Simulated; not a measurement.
Consider AgBr in the rock salt structure (space group Fm-3m, No. 225; a = 5.8408 Å).

(Cell as relaxed with PBE.)

Levels (PAW): PBE (420 eV, no spin-orbit coupling); r2SCAN (500 eV, without spin-orbit coupling).

Each level relaxes its own structure.

| base | PBE | r2SCAN |
|---|---|---|
| volume per atom | 24.91 Å³ | 24.19 Å³ |
| lattice parameter a | 584.1 pm | 578.4 pm |
| band gap | 0.69 eV | 1.29 eV |

Modification: a hydrostatic pressure of 10 GPa.

| quantity | PBE | r2SCAN |
|---|---|---|
| lattice parameter a | 552.7 pm | 550.4 pm |
| shift of the gap caused by the change | 0.00 eV | +0.05 eV |
| valley order (the lowest conduction-band minima on the path, energy above the VBM, named in the base's zone) | Γ 0.68 eV; X along ⟨100⟩ 1.33 eV | Γ 1.35 eV; X along ⟨100⟩ 1.88 eV |

PBE's lattice parameter a lies 2.3 pm above r2SCAN's (0.4 %); PBE's shift of the gap caused by the change lies 0.058 eV below r2SCAN's; both order the valleys alike. Neither level is exact; r2SCAN is the comparison here, not a measurement.

Load acts through the strain it causes; cell and atoms are relaxed under it. No phonon test of stability was made. No other phases were tried under pressure.
